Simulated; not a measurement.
# A short convergence ladder for MoIr (Pmma, 4 atoms in the cell)

```
MoIr
1.0
    4.45923     0.00000     0.00000
    0.00000     2.76921     0.00000
    0.00000     0.00000     4.83548
Mo Ir
2 2
Direct
  0.25000   0.00000   0.82909
  0.75000   0.00000   0.17091
  0.25000   0.50000   0.32414
  0.75000   0.50000   0.67586
```

Base method: LDA (PW92), default PAW files made with PBE (plane waves).

Base settings: basis.ecutwfc = 420 eV; kpoints.mp_grid.grid = 8 12 7; hamiltonian.xc = lda; hamiltonian.pseudopotentials = {kind: paw} (the program's default PAW files); scf.occupations.method = fermi_dirac; scf.occupations.width = 0.1 eV.

Core times come from one kind of shared machine, to one figure; runs under 30 s give none.

**Zone-centre phonons against the cutoff**

In this ladder: phonons.method = dfpt.

The mesh stays at the base's, so the ladder's end is converged at best in this setting alone.

Frequencies are those of the unrelaxed cell, without the LO-TO term of polar crystals.

Only quantities that move along the ladder and can be compared are tabulated.

```csv
basis.ecutwfc,highest zone-centre frequency (cm⁻¹),lowest optical frequency (cm⁻¹),core time / last (rough)
210 eV,184.1,47.1,0.3
295 eV,210.5,96.3,0.4
420 eV,209.5,95.5,0.6
630 eV,209.5,95.5,1
```

Coarsest basis.ecutwfc that holds the highest zone-centre frequency within 5 cm⁻¹ of the last step, with all finer ones: 295 eV, at about 0.4 of the last step's time; the step before is off by 25 cm⁻¹.

Coarsest basis.ecutwfc that holds the lowest optical frequency within 1 cm⁻¹ of the last step, with all finer ones: 295 eV, at about 0.4 of the last step's time; the step before is off by 48 cm⁻¹.

On the base run: the starting cell comes from a database of computed structures (which also holds hypothetical and non-ambient phases and stackings), without a prior relaxation at this level. Its lattice was rescaled by up to half a per cent. Spin polarisation is off. In the base run, with a pressure of about -14 GPa the cell is away from its equilibrium volume at this level.

Keys are those of the program.
